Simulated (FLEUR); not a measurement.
Worked example: self-consistent single point of NaI (P1, 2 atoms in the cell) in FLEUR.

Computed with PBE, all-electron FLAPW (FLEUR), scalar-relativistic valence in FLEUR.

```yaml
crystal:
  lattice:
    - [0.00000, 3.21866, 3.21866]
    - [3.21866, 0.00000, 3.21866]
    - [3.21866, 3.21866, 0.00000]
  atoms:
    - { symbol: Na, position: [0.00380, 0.99879, 0.99524] }
    - { symbol: I, position: [0.49620, 0.50121, 0.50476] }
```

Reference input (self-consistent single point, DFT, PBE, all-electron FLAPW (FLEUR), scalar-relativistic valence): Kmax = 4 1/bohr; GmaxXC = 20 1/bohr; xcFunctional = pbe; jspins = 1; l_soc = F; mode = hist; fermiSmearingEnergy = 0.00073499 Htr; mesh (inpgen div1-3) = 5 5 5; inpgen gamma flag = false; Gmax = 20 1/bohr; numbands = 0; maxIterBroyd = 15. This run's input differs from it in these lines:

```diff
@@ -14,3 +14,3 @@
 &comp jspins=1 /
-&kpt div1=5 div2=5 div3=5 /
+&kpt div1=4 div2=4 div3=4 gamma=t /
 &end /
```

Output (repeated stretches shortened):

```
 Iteration:     1   Distance:       3.75633194 me/bohr^3
 Iteration:     2   Distance:       3.54337764 me/bohr^3
 Iteration:     3   Distance:       1.28022168 me/bohr^3
 Iteration:     4   Distance:       0.48863046 me/bohr^3
 Iteration:     5   Distance:       0.44867796 me/bohr^3
   [... 6 lines left out ...]
 Iteration:    12   Distance:       0.00007823 me/bohr^3
 Iteration:    13   Distance:       0.00007142 me/bohr^3
 Iteration:    14   Distance:       0.00001667 me/bohr^3
 Iteration:    15   Distance:       0.00000130 me/bohr^3
 Reset of history
 Run finished successfully
 Stop message:
   Structural relaxation: new displacements generated

[file out, last iteration]
             iter=     16
[...]
          total density-effective poten   -1.2130250951E+04
          total charge density-energy d   -1.9607120776E+02
 Updated energy parameters for spin:           1
[...]
 fermi energy and band-weighting factors:
    0.476569

[...]
FERMIE:
          first approx. to ef    (T=0)  :   0.051446 htr   (energy of the highest occ. eigenvalue)
          number of occ. states  (T=0)  :        576
          first approx. to seigv (T=0)  : -50.365847 htr
          sum of weights of occ. states :  16.000000
          sum of semicore charge        :   0.000000 e
FERHIS:  Fermi-Energy by histogram:
          bandgap                     :   0.135369 htr
   [... lines left out ...]
          charge neutrality (T=0)     :   0.000000    (zero if the highest occ. eigenvalue is "entirely" occupied)
 Direct bandgap for spin            1 :   0.13536892831855910       Htr
 ---->    free energy=                     -7281.5165040918 htr
   [... lines left out ...]
      extrapolation for T->0
 ---->    total electron energy=           -7281.5165040918 htr
 ***** TOTAL FORCES ON ATOMS *****
 TOTAL FORCE FOR ATOM TYPE=  1  X= -0.036   Y= -0.006   Z=  0.016
                       FX_TOT= 0.000706 FY_TOT= 0.000103 FZ_TOT=-0.000350
 TOTAL FORCE FOR ATOM TYPE=  2  X= -6.046   Y=  0.006   Z= -0.016
                       FX_TOT=-0.000760 FY_TOT=-0.000117 FZ_TOT= 0.000320
```

The run converged in 15 iterations. FLEUR gives forces in its relaxation mode, with a further iteration, so its stop message speaks of a relaxation. Against the reference run the free energy rises by 2.6 meV/atom, the largest force stays at 0.043 eV/Å and the gap on the mesh hardly changes (3.685 to 3.684 eV).

The starting cell comes from a database of computed structures (which also holds hypothetical and non-ambient phases and stackings), without a prior relaxation at this level. Its atoms were displaced at random from the sites of space group no. 225. Spin-orbit coupling is off. Values depend on the basis (sphere radii, cutoffs, local orbitals), which need not be converged.

Cost on one core of a shared machine: roughly 2 min.
